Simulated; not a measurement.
## Response to strain in TiC

The reference is TiC in the rock salt structure (space group Fm-3m, No. 225; a = 4.3278 Å; relaxed with 0.1 eV smearing).

Strains are applied to the cell and any free atomic positions relax.

Calculations: DFT with r2SCAN, PAW potentials and a 500 eV plane-wave cutoff, no SOC.

Candidates:
(a) isotropic strain −2.50 %
(b) isotropic strain −0.50 %
(c) isotropic strain −1.50 %

Notes on the quantities. energy relative to the base: free energy F.

Q: By how many meV/atom does each strain raise the energy above that of the unstrained reference? List them lowest first.

A: (b) isotropic strain −0.50 % (+1.9 meV/atom), (c) isotropic strain −1.50 % (+18 meV/atom), (a) isotropic strain −2.50 % (+50 meV/atom)

No phonon test of stability was made. All final runs are without spin polarisation.
